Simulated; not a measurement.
Given:

```
CELL_PARAMETERS angstrom
      2.92760     0.00000     0.00000
     -1.46380     2.53537     0.00000
      0.00000     0.00000     9.57420
ATOMIC_POSITIONS crystal
  Si 0.00000 0.00000 0.00043
  Si 0.00000 0.00000 0.50043
  Si 0.66667 0.33333 0.75016
  Si 0.33333 0.66667 0.25016
  C  0.00000 0.00000 0.81283
  C  0.00000 0.00000 0.31283
  C  0.66667 0.33333 0.56221
  C  0.33333 0.66667 0.06221
```

A single point on SiC with a change (pressure 45 GPa), its geometry relaxed with PBEsol.

All numbers come from PBEsol (PAW; 420 eV plane waves; with spin-orbit coupling), earlier PAW set. Γ-centred 12×12×4 mesh, Fermi–Dirac width 0.05 eV.

Task: Estimate the band gap.

Result: 2.13 eV.

Task: What is the computed valence-band top at Γ (three highest Kramers pairs, from the VBM)?

Result: 0.00, -0.01, -0.05 eV.

Single points use the geometry relaxed with PBEsol. Load acts through the strain it causes; cell and atoms are relaxed under it. Whether these cells are dynamically stable was not tested. Competing high-pressure phases were not computed. The cell was made from SiC (space group P6_3mc, No. 186) by this change: pressure 45 GPa.
